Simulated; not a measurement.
The parent structure is Ti (space group P6/mmm, No. 191; a = 4.579 Å, c = 2.832 Å; a cell from a computed database, its experimental status unchecked).

(Cell as relaxed with PBE.)

Levels (PAW, earlier PAW set): PBE (420 eV, no spin-orbit coupling); r2SCAN (500 eV, no spin-orbit coupling).

Each level relaxes its own structure.

```tsv
quantity	PBE	r2SCAN
volume per atom	17.14 Å³	17.02 Å³
lattice parameter a	4.579 Å	4.568 Å
lattice parameter c	2.832 Å	2.825 Å
band gap	zero	zero
```

PBE's volume per atom lies 0.12 Å³ above r2SCAN's (0.7 %); PBE's lattice parameter a lies 0.011 Å above r2SCAN's (0.2 %); PBE's lattice parameter c lies 0.007 Å above r2SCAN's (0.2 %); the two agree on the band gap. Neither level is exact; r2SCAN is the comparison here, not a measurement.

Whether these cells are dynamically stable was not tested. The final runs are not spin-polarised. This is not the structure that Ti has at room temperature and ambient pressure.
